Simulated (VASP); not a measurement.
## AlP: energy against volume

AlP (zinc blende, F-43m, 20.070 Å³/atom and stress up to 0.02 GPa in the relaxed cell, cube axes along x, y and z) under an equal strain ε along all three axes. LDA in VASP (plane waves, PAW), 480 eV, 10×10×10 Γ-centred mesh, Gaussian smearing 0.05 eV; ions are relaxed, or left where forces stay under 0.02 eV/Å, within the symmetry of each cell.

Here V stands for volume and E for E less E0.

| volume (Å³/atom) | E less E0 (meV/atom) | pressure (GPa) |
|---|---|---|
| 18.3170 | ? | ? |
| 18.8894 | 21.71 | 6.17 |
| 19.1800 | 12.03 | 4.47 |
| 19.4736 | 5.28 | 2.88 |
| 19.7701 | 1.31 | 1.38 |
| 20.0697 | 0.00 | -0.02 |
| 20.3722 | 1.24 | -1.32 |
| 20.6778 | 4.89 | -2.54 |
| 20.9864 | 10.86 | -3.68 |
| 21.2981 | 19.04 | -4.75 |

Task: Using the third-order Birch-Murnaghan form, a cubic in V^(-2/3), estimate the missing E at V = 18.3170 from the other rows, showing the fit.

Result: With u = V^(-2/3) - 0.135, the rows have u = 0.005990, 0.004562, 0.003156, 0.001771, 0.000406, -0.000937, -0.002261, -0.003566, -0.004851. Least squares gives E = 0.112 - 550.1·u + 692162·u² + 267522·u³. Residuals (row less fit): 0.001, -0.003, 0.002, 0.000, -0.003, 0.005, -0.001, -0.003, 0.002; standard error 0.004 (degrees of freedom: 5). Its minimum lies at u = 0.000397, so V0 = (0.135397)^(-3/2) = 20.07. There d²E/du² = 1385000 and d³E/du³ = 1605000, so B0 = (4/9) × 20.07^(-7/3) × 1385000 × 0.160218 = 90.1 GPa (the last factor turns the table's units into GPa), and B0' = 4 + (2/3) × 0.135397 × (1605000)/1385000 = 4.1. B0' rests on the cubic coefficient alone and has a standard error well under 0.1 from these residuals. At the withheld row, u = 0.008912, so E = 0.112 - 550.1 × 0.008912 + 692162 × 0.008912² + 267522 × 0.008912³ = 50.373 meV/atom. The calculation gives 50.37 meV/atom, which the fit meets to the printed digits. The row lies outside the fitted rows, so this is an extrapolation. The scatter of the fitted rows lies at the last printed digit.

Other structures, which can take over under pressure, weren't tried. The same form fitted to the pressure column gives B0' = 4.1; series where the two differ by over 0.4 aren't shown. Rows are the converged runs of the series near zero and its far end, less any whose ions stayed unrelaxed beside relaxed ones; series whose fitted rows scatter by over a few per cent of the range, as at a crossing or softening among them, aren't shown in this form.
